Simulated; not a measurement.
This concerns the energy of the reaction as written. Reaction: 4 cell B + Y (hcp) → cell A + In (I4/mmm). A negative value means that the right-hand side lies lower.

Cell A: a slab of composition YIn23Se24 built on InSe (P6₃/mmc) (0001), 48 atoms, its three layers alike in orientation and each shifted sideways (ABC stacking), unlike that crystal, which repeats after two layers, hexagonal cell of 8.06 Å (56.3 Å²), symmetry P3m1 within 0.02 Å, 22.1 Å thick under 16 Å of vacuum, in-plane vectors held at the crystal's; planes from bottom to top: Se4 | In4 × 2 | Se4 × 2 | In4 × 2 | Se4 × 2 | In4 | In3 | Y | Se4, its two faces unlike (dipole correction applied), in three parts with no bond between them, 2.9 Å apart at the widest; foreign atoms: Y bound to 3 Se at 2.69 Å; the host is a cell whose start was taken from, or built on, an entry of a structure database, and that this text hasn't matched to a measured one; spin state with PBE: run without spin, k-point mesh 3×3×1.
```yaml
crystal:
  lattice:
    - [8.06347, 0.00000, 0.00000]
    - [-4.03173, 6.98317, 0.00000]
    - [0.00000, 0.00000, 37.66516]
  atoms:
    - { symbol: Se, position: [0.33295, 0.16665, 0.20862] }
    - { symbol: In, position: [0.16629, 0.33329, 0.24291] }
    - { symbol: In, position: [0.16640, 0.33339, 0.31710] }
    - { symbol: Se, position: [0.33308, 0.16670, 0.35119] }
    - { symbol: Se, position: [0.00031, 0.00060, 0.42869] }
    - { symbol: In, position: [0.33364, 0.16725, 0.46278] }
    - { symbol: In, position: [0.33313, 0.16691, 0.53691] }
    - { symbol: Se, position: [0.00025, 0.00046, 0.57108] }
    - { symbol: Se, position: [0.16554, 0.32950, 0.64752] }
    - { symbol: In, position: [0.99977, 0.00034, 0.68648] }
    - { symbol: Y, position: [0.00076, 0.00084, 0.76864] }
    - { symbol: Se, position: [0.17976, 0.35928, 0.79472] }
    - { symbol: Se, position: [0.33296, 0.66665, 0.20864] }
    - { symbol: In, position: [0.16629, 0.83334, 0.24290] }
    - { symbol: In, position: [0.16640, 0.83333, 0.31710] }
    - { symbol: Se, position: [0.33309, 0.66671, 0.35120] }
    - { symbol: Se, position: [0.00077, 0.50083, 0.42876] }
    - { symbol: In, position: [0.33364, 0.66726, 0.46307] }
    - { symbol: In, position: [0.33362, 0.66715, 0.53728] }
    - { symbol: Se, position: [0.99937, 0.50003, 0.57100] }
    - { symbol: Se, position: [0.16562, 0.83701, 0.64753] }
    - { symbol: In, position: [0.00837, 0.50466, 0.68087] }
    - { symbol: In, position: [0.00094, 0.50085, 0.75558] }
    - { symbol: Se, position: [0.17959, 0.82123, 0.79473] }
    - { symbol: Se, position: [0.83299, 0.16664, 0.20862] }
    - { symbol: In, position: [0.66630, 0.33332, 0.24289] }
    - { symbol: In, position: [0.66639, 0.33336, 0.31708] }
    - { symbol: Se, position: [0.83307, 0.16670, 0.35119] }
    - { symbol: Se, position: [0.50022, 0.00022, 0.42878] }
    - { symbol: In, position: [0.83373, 0.16732, 0.46280] }
    - { symbol: In, position: [0.83358, 0.16679, 0.53693] }
    - { symbol: Se, position: [0.50056, 0.00128, 0.57103] }
    - { symbol: Se, position: [0.66773, 0.33433, 0.64951] }
    - { symbol: In, position: [0.49781, 0.99357, 0.68081] }
    - { symbol: In, position: [0.49993, 0.99998, 0.75554] }
    - { symbol: Se, position: [0.66672, 0.33382, 0.79009] }
    - { symbol: Se, position: [0.83298, 0.66668, 0.20862] }
    - { symbol: In, position: [0.66632, 0.83333, 0.24290] }
    - { symbol: In, position: [0.66636, 0.83335, 0.31710] }
    - { symbol: Se, position: [0.83307, 0.66670, 0.35119] }
    - { symbol: Se, position: [0.50022, 0.50088, 0.42879] }
    - { symbol: In, position: [0.83375, 0.66729, 0.46280] }
    - { symbol: In, position: [0.83357, 0.66747, 0.53693] }
    - { symbol: Se, position: [0.50055, 0.49995, 0.57103] }
    - { symbol: Se, position: [0.67219, 0.83650, 0.64719] }
    - { symbol: In, position: [0.49772, 0.50506, 0.68081] }
    - { symbol: In, position: [0.50009, 0.50103, 0.75554] }
    - { symbol: Se, position: [0.64224, 0.82166, 0.79466] }
```

Cell B: a slab of composition In6Se6 built on InSe (P6₃/mmc) (0001), 12 atoms, with the same ABC stacking as cell A and not that crystal's two-layer stacking, hexagonal cell of 4.03 Å (14.1 Å²), symmetry P3m1 within 0.02 Å, 22.0 Å thick under 16 Å of vacuum, in-plane vectors held at the crystal's; planes from bottom to top: (Se | In | In | Se) × 3, in three parts with no bond between them, 3.0 Å apart at the widest; the host is a cell whose start was taken from, or built on, an entry of a structure database, and that this text hasn't matched to a measured one; spin state with PBE: run without spin, k-point mesh 9×9×1.
```
CELL_PARAMETERS angstrom
      4.03173     0.00000     0.00000
     -2.01587     3.49158     0.00000
      0.00000     0.00000    37.62345
ATOMIC_POSITIONS crystal
  Se 0.66667 0.33333 0.20744
  In 0.33333 0.66667 0.24178
  In 0.33333 0.66667 0.31606
  Se 0.66667 0.33333 0.35025
  Se 0.00000 0.00000 0.42864
  In 0.66667 0.33333 0.46286
  In 0.66667 0.33333 0.53710
  Se 0.00000 0.00000 0.57126
  Se 0.33333 0.66667 0.64975
  In 0.00000 0.00000 0.68399
  In 0.00000 0.00000 0.75826
  Se 0.33333 0.66667 0.79261
```

Reference: In (I4/mmm), 1 atom in the cell, k-point mesh 24×24×24 on the run's own vectors. Conventional cell: a = 3.374 Å, b = 3.374 Å, c = 4.582 Å, α = 90.00°, β = 90.00°, γ = 90.00°. This cell is squashed along c compared with fcc (c/a below √2), whereas measured indium is stretched (c/a above √2).

Reference: Y (hcp, P6₃/mmc), 2 atoms in the cell, k-point mesh 24×24×10 on the run's own vectors. Conventional cell: a = 3.601 Å, b = 3.601 Å, c = 5.623 Å, α = 90.00°, β = 90.00°, γ = 120.00°.

All numbers come from an electronic-structure code, plane waves with PAW, the program's default PAW set, cutoff 420 eV, 500 eV for r2SCAN. The structures are at rest with PBE+D3(BJ), within the held lattices; other levels are single points on them. Neutral cells; Fermi-Dirac smearing of at most 0.10 eV in the solids, energies taken to zero width. The lattices are those relaxed with PBE+D3(BJ), so at other levels the solids can be strained, which adds to the spread. Larger cells are relaxed from a start prepared with the learned potential CHGNet, on a coarser mesh till forces fall under 0.03 eV/Å, which some starts already meet. A dispersion term (D3(BJ), or D4 for r2SCAN) was computed beside these levels and is taken off wherever the name lacks it. The PAW files were made for PBE and serve at the other functionals too. Space groups of crystals are read within 0.01 Å. Nuclei at rest; no vibrational terms. The structures are the rest points that the relaxations reached, not proven lowest. Spin-orbit coupling is left out. Values are for these cell sizes. The cells' k-point meshes differ in density, so the last digit is unsettled. Cell A has symmetry P3m1 within 0.02 Å and got no random move, so less symmetric positions, which may lie lower, weren't tried. Cell B has symmetry P3m1 within 0.02 Å and got no random move, so less symmetric positions, which may lie lower, weren't tried.

**Question.** Give the value at the level r2SCAN.

**Answer.** -1.38 eV, for 4 cell B + Y (hcp) → cell A + In (I4/mmm).

**Question.** List the value at the remaining levels and say how far they part.

**Answer.** 
```tsv
Functional	value (eV)	less r2SCAN
PBE	-1.21	0.17
PBE+D3(BJ)	-1.26	0.12
r2SCAN+D4	-1.40	-0.02
```

The levels shown span 0.19 eV, from r2SCAN+D4 (-1.40) to PBE (-1.21).
